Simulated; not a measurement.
Structure of amorphous Si73 on silicon (001) (periodic cell): Atoms 1 to 80 are the crystal's; the lateral cell is the crystal's, and c was relaxed.

```xyz
153
Lattice="10.9397 0.0000 0.0000 0.0000 10.9397 0.0000 0.0000 0.0000 26.9812" Properties=species:S:1:pos:R:3 pbc="T T T"
Si     1.4764     4.0007     0.0151
Si     4.3465     1.3020    26.9580
Si     1.2283     9.4827    26.9679
Si     4.2549     6.8823     0.1001
Si     7.0452     4.1353     0.2955
Si     9.6318     1.4444     0.3703
Si     6.9894     9.5762     0.2471
Si     9.6149     6.7079     0.3716
Si     0.0581    10.8742     1.5116
Si     2.8620     2.6279     1.3549
Si     0.1465     5.3246     1.5464
Si     2.7426     8.1950     1.3803
Si     5.4932    10.8497     1.5311
Si     8.3176     2.7897     1.7386
Si     5.5420     5.4715     1.5240
Si     8.2914     8.1753     1.6274
Si     1.4829     1.2960     2.8079
Si     4.1545     4.0323     2.8109
Si     1.4709     6.7800     2.8377
Si     4.0848     9.5045     2.8562
Si     6.8665     1.3162     2.8959
Si     9.7156     4.0886     3.0325
Si     6.8869     6.8102     2.9317
Si     9.6687     9.5303     2.9467
Si     0.1176     2.6194     4.2622
Si     2.7671    10.8744     4.2509
Si     0.0814     8.1104     4.2528
Si     2.8007     5.3925     4.2244
Si     5.4989     2.6819     4.2379
Si     8.2415    10.8886     4.2627
Si     5.4647     8.1504     4.2434
Si     8.2675     5.4508     4.2996
Si     1.4323     4.0151     5.6104
Si     4.1349     1.3061     5.6079
Si     1.4085     9.4906     5.6256
Si     4.1493     6.7584     5.6192
Si     6.8702     4.0495     5.6063
Si     9.6247     1.2967     5.6270
Si     6.8480     9.5137     5.6010
Si     9.6354     6.7834     5.6543
Si    10.9331    10.8137     6.9910
Si     2.7605     2.6413     6.9880
Si     0.0394     5.3498     6.9863
Si     2.7725     8.1129     6.9854
Si     5.4936    10.8818     6.9819
Si     8.2487     2.6995     6.9692
Si     5.4893     5.3805     6.9977
Si     8.1960     8.1215     6.9599
Si     1.3637     1.2612     8.3202
Si     4.0926     4.0260     8.3560
Si     1.4247     6.6945     8.3258
Si     4.1303     9.4929     8.3511
Si     6.8596     1.3476     8.3099
Si     9.5916     4.0308     8.4031
Si     6.8696     6.7378     8.3561
Si     9.5401     9.4412     8.3435
Si    10.9390     2.5872     9.7152
Si     2.7167    10.8455     9.7022
Si    10.9206     7.9909     9.6279
Si     2.7212     5.3330     9.7855
Si     5.4877     2.7121     9.6941
Si     8.1695    10.8673     9.6419
Si     5.4667     8.0730     9.6996
Si     8.2306     5.4277     9.8004
Si     1.3004     3.9432    11.1440
Si     4.0624     1.3711    11.0083
Si     1.3317     9.3393    10.9421
Si     4.1281     6.7047    11.1314
Si     6.8113     4.0681    11.1256
Si     9.6093     1.1453    11.0479
Si     6.7974     9.5041    10.9959
Si     9.6573     6.7391    11.2186
Si    10.7203    10.3741    12.3823
Si     2.6672     2.5909    12.4997
Si    10.8784     5.1617    12.6618
Si     2.5849     7.9595    12.3830
Si     5.2803    10.7856    12.2875
Si     8.1395     2.5043    12.2664
Si     5.5131     5.4398    12.6257
Si     8.7051     8.7227    12.1686
Si     7.8996     9.4001    20.7017
Si     8.3720     5.4457    25.8872
Si     5.9643     8.4457    17.7380
Si     1.3516     6.9365    20.3393
Si     0.7795     3.0904    18.3819
Si     5.1857     9.6367    24.0001
Si     4.0079     1.8113    22.6413
Si    10.7114     8.0107    25.8121
Si     4.7596     7.3502    15.9368
Si     7.8398     3.6574    22.8163
Si     0.9901     0.7303    15.7845
Si     9.0475     4.3344    20.8455
Si     0.4504     5.1210    23.2869
Si     8.7004     0.8237    20.2327
Si     2.2083     7.9347    18.3092
Si     9.6774     8.4125    21.8859
Si     1.3256     6.7666    24.6046
Si    10.7371     8.4335    14.2921
Si     5.7026     2.7695    23.9214
Si     1.9143     5.3057    17.9953
Si     9.7949     1.5720    15.2363
Si     5.0818     6.6010    21.0741
Si     6.5330    10.8317    17.0836
Si     3.4353     9.3474    15.6853
Si     6.7025     1.1444    13.5515
Si     4.0508     4.4797    23.9568
Si     7.6716     1.6517    18.2938
Si     9.6588     2.5673    17.3115
Si     2.0573     1.1394    17.9618
Si     6.2928     2.2818    26.1168
Si    10.9187     8.8747    18.1136
Si     7.9017     0.5152    26.1089
Si     8.3252     8.5151    14.4474
Si     5.7612     8.2223    25.7816
Si     1.9458     8.5536    23.2531
Si     0.9923     9.3554    16.0332
Si    10.7344     6.5234    18.3889
Si     4.0847     9.3536    18.7779
Si     4.1661    10.3005    20.9221
Si     3.8426     0.5316    24.7111
Si     1.1173     1.8485    22.0114
Si     6.9291     7.4452    19.6105
Si    10.4941     2.4896    20.3737
Si     7.8375     1.2907    22.3595
Si     9.3960     3.6114    13.8916
Si     4.1236     0.1324    17.1941
Si     2.9021     5.4883    25.7652
Si     3.0604     5.2981    20.3245
Si     7.9520    10.8675    15.1200
Si     7.5586     4.5688    15.1907
Si     8.9620     0.0889    24.0607
Si     4.0640     8.4042    22.3356
Si     8.4667     5.6437    18.9902
Si     6.0281     5.5474    22.9966
Si     0.8745     9.1103    21.2253
Si     5.8825     3.1070    14.4355
Si     7.7887     3.9762    17.4761
Si     1.6952     0.6198    13.5227
Si     1.2986     6.6399    13.9668
Si     6.2714    10.5371    22.0896
Si     9.5852     4.0819    24.4295
Si    10.8746     2.6178    25.7405
Si     0.2583     0.9446    24.1083
Si     2.3700     3.9075    22.2619
Si     6.5845     6.6863    14.5019
Si     3.8809     4.1018    13.9875
Si     1.8313    10.3212    24.8446
Si     1.9755     0.2127    20.4420
Si     3.4279     9.8864    13.4341
Si     7.2812     6.9948    24.5194
Si     9.0949     8.6341    24.1271
Si     2.9237     5.6566    15.6744
Si    10.3549     6.1851    21.5261
```

All values below come from PBE, scalar-relativistic without spin-orbit coupling (plane waves to 420 eV, PAW).

The film was packed at random, melted and quenched on the CHGNet potential while the crystal's atoms were held, annealed with the faces free, and all was then relaxed with DFT. The hot cell started wider than the set density and was brought back towards it in steps. It is the lowest in DFT energy of 4 quenches. It is a model cell: composition and starting density were chosen by hand. No dispersion term was used.

Cut-offs for bonds: Si-Si 2.72 Å.

Task: Which bonds join crystal and film, and how many per nm² of interface (two interfaces a cell)?

Result: Si-Si: 30 (12.5 per nm²).

Task: Give the coordination and bond lengths of the film's atoms.

Result: 
```yaml
Mean coordination of Si: 4.00 (4 with 3, 65 with 4, 4 with 5)
Mean Si-Si bond: 2.405 Å (spread 0.078 Å)
Bond angle at Si: mean 108.1°, spread 15.3°
```
